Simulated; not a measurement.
**How the band gap of SnS2 (P6₃mc, No. 186; cell taken from a computed entry) moves with the method**

No measured value is used here.

```csv
level (code),value (eV),cell (Å³/atom)
LDA,0.84,21.74
PBEsol,1.28,23.41
PBEsol+SOC,(withheld),22.62
HSE06,2.17,23.39
HSE06+SOC,(withheld),22.62
PBE0,2.86,23.39
```

Problem. What belongs in the gaps?

Solution. 
- PBEsol+SOC, value (eV): 0.97 (indirect)
- HSE06+SOC, value (eV): 1.91 (indirect)

Computed values are for a static lattice. Levels without +SOC have no spin–orbit coupling; where heavier elements are present it shifts gaps, mostly down, and can invert bands. The drops from PBEsol to PBEsol+SOC and from HSE06 to HSE06+SOC are not spin–orbit shifts alone: the +SOC rows use a cell with the layers closer together (c = 11.65 Å, against 12.17 Å for PBEsol, which lacks a dispersion correction), and the gap of this layered crystal depends on that spacing.  LDA, PBEsol, HSE06, PBE0: the gap is read on the k mesh or supercell of the run alone and can be too large. LDA, PBEsol: the relaxation could not lower the start's symmetry, so the cell can be a saddle point above a distorted one. Values are at the level's own relaxed cell; PBEsol+SOC at the PBE-D3(BJ) cell; HSE06 at the PBEsol cell; HSE06+SOC at the PBE-D3(BJ) cell; PBE0 at the PBEsol cell. Cutoffs and k meshes differ between the levels. The program's density-functional and Hartree–Fock values are scalar-relativistic unless marked +SOC, with PAW data made under PBE.
